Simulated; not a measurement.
## PBE against r2SCAN: BP, 6 layers

The parent structure is BP in the zinc blende structure (space group F-43m, No. 216; a = 4.548 Å). Axes: x, y, z lie along the cube axes.

(Cell as relaxed with PBE.)

Levels (PAW, earlier PAW set): PBE (420 eV, no spin-orbit coupling); r2SCAN (500 eV, scalar-relativistic without spin-orbit coupling).

Each level relaxes its own structure.

```tsv
base	PBE	r2SCAN
volume per atom	11.76 Å³	11.67 Å³
lattice parameter a	4.548 Å	4.536 Å
band gap	1.25 eV	1.41 eV
```

Perturbation: a free-standing slab of 6 layers (12 atoms, 2 a layer) is cut normal to [110], with 15 Å of vacuum and the in-plane cell held at bulk.

```tsv
quantity	PBE	r2SCAN
excess energy per area of both faces (slab less bulk energy over the cell's area: twice a surface energy)	3.91 J/m²	(withheld)
valence-band top at Γ (three highest levels, from the VBM)	0.00, -0.09, -0.49 eV	(withheld)
shortest interatomic distance	1.895 Å	(withheld)
shift of the gap caused by the change	-0.75 eV	(withheld)
smallest direct gap	1.49 eV	(withheld)
```

Given the PBE results, estimate those of r2SCAN.


- excess energy per area of both faces (slab less bulk energy over the cell's area: twice a surface energy), r2SCAN: 4.19 J/m²
- valence-band top at Γ (three highest levels, from the VBM), r2SCAN: 0.00, -0.09, -0.52 eV
- shortest interatomic distance, r2SCAN: 1.891 Å
- shift of the gap caused by the change, r2SCAN: -0.68 eV
- smallest direct gap, r2SCAN: 1.78 eV

PBE's excess energy per area of both faces lies 0.286 J/m² below r2SCAN's; PBE's shortest interatomic distance lies 0.004 Å above r2SCAN's (0.2 %); PBE's shift of the gap caused by the change lies 0.07 eV below r2SCAN's; PBE's smallest direct gap lies 0.29 eV below r2SCAN's. Neither level is exact; r2SCAN is the comparison here, not a measurement.

The excess energy carries the mismatch between the slab's and the bulk's meshes. Stability against distortions was not tested.
